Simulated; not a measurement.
Gaps of 5 crystals under uniaxial stress along c

Cells relaxed with PBEsol to the stress (compression positive), bands by PBE with spin-orbit coupling, rigid bands (plane waves, PAW). The strain is along the load.

```
Crystal                gap unloaded (eV)  tension (GPa)  strain (%)  gap (eV)  compression (GPa)  strain (%)  gap (eV)
---------------------  -----------------  -------------  ----------  --------  -----------------  ----------  --------
wurtzite ZnO (P6_3mc)              0.791          -4.40        2.83     0.723               4.40       -3.54     0.856
wurtzite GaN (P6_3mc)              1.930          -4.00        1.16     1.828               4.00       -1.16     1.984
wurtzite SiC (P6_3mc)              2.275          -5.00        0.95     2.211               5.00       -0.93     2.341
wurtzite ZnS (P6_3mc)              2.275          -1.00        0.79     2.227               1.00       -0.79     2.322
wurtzite AlN (P6_3mc)              4.175          -9.00        2.77     4.105               9.00       -3.26     4.081
```

Question: Work out the change of the gap per unit strain on each side. Which crystal answers most strongly to tension, and does the size follow the gap?

Answer: 
| Crystal | tension (eV) | compression (eV) |
|---|---|---|
| ZnO (P6_3mc) | -2.4 | -1.8 |
| GaN (P6_3mc) | -8.8 | -4.7 |
| SiC (P6_3mc) | -6.7 | -7.1 |
| ZnS (P6_3mc) | -6.1 | -5.9 |
| AlN (P6_3mc) | -2.5 | 2.9 |

Strongest under tension, with those that 0.01 eV in the gaps can't tell from it: GaN (P6_3mc). The rank correlation of the size under tension with the unloaded gap is 0.05. In 1 of 5 crystals the two values differ in sign, which marks a turning point of the gap somewhere between the two loads.

Gaps are resolved to about 0.01 eV, and the values are means up to the load shown; the lowest valley can differ between crystals and loads. Every relaxation keeps its starting phase, so transitions and fracture can't show.

ZnS (P6_3mc) is not the form stable at room temperature and pressure; wurtzite is its high-temperature form. Wurtzite SiC (the 2H polytype) is metastable too.
